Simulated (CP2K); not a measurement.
# A short convergence ladder for Na (Im-3m, 1 atom in the cell)

```xyz
1
Lattice="3.7077 0.0000 0.0000 -1.2359 3.4957 0.0000 -1.2359 -1.7478 3.0273" Properties=species:S:1:pos:R:3 pbc="T T T"
Na     0.0000     0.0000     0.0000
```

Base method: PBE, GPW, DZVP-MOLOPT-SR-GTH basis, GTH-PBE potentials (GTH_POTENTIALS) (CP2K).

Base settings: CUTOFF = 950 Ry; REL_CUTOFF = 50 Ry; SMEAR/METHOD = FERMI_DIRAC; ELECTRONIC_TEMPERATURE = 1160.45 K; KPOINTS/SCHEME = MONKHORST-PACK 5 5 5; XC_FUNCTIONAL = PBE; Na/BASIS_SET = DZVP-MOLOPT-SR-GTH-q9; Na/POTENTIAL = GTH-PBE-q9; METHOD = GPW; EPS_DEFAULT = 1e-10.

**The size of a vacancy's supercell**

On Na (Im-3m, 2 atoms in the cell), and larger cells.

Steps: 2 x 1 x 1 supercell, one Na atom taken out, nothing relaxed; 2 x 2 x 2 supercell, one Na atom taken out, nothing relaxed; and a 3 x 2 x 2 supercell likewise. The meshes are 3 x 5 x 5, 3 x 3 x 3 and 2 x 3 x 3, thinned only roughly in proportion.

Only quantities that move along the ladder and can be compared are tabulated.

```csv
atoms,unrelaxed vacancy energy (eV)
2,0.340
8,0.392
12,0.397
```

The 8-atom and 12-atom cells agree within 0.02 eV, but this doesn't show convergence to a lone vacancy: in both, the nearest vacancies are 7.4 Å apart. In the 2-atom cell half of the atoms are missing, so its value is hardly that of a vacancy.

On the base run: the starting cell has typed, rounded lattice constants, without a prior relaxation at this level. Its lattice was rescaled by up to half a per cent. Values carry the incompleteness of an atom-centred basis. For a metal this mesh is coarse (it stands for a supercell whose shortest vector is 19 Å), and no denser one was tried, so the differences between rows may come partly from the mesh and not from the size.

Left out of this page: 1 run of the series outside the window shown, repeating another row's setting, or not comparable; 1 run of the series stopped by limits of time or memory.
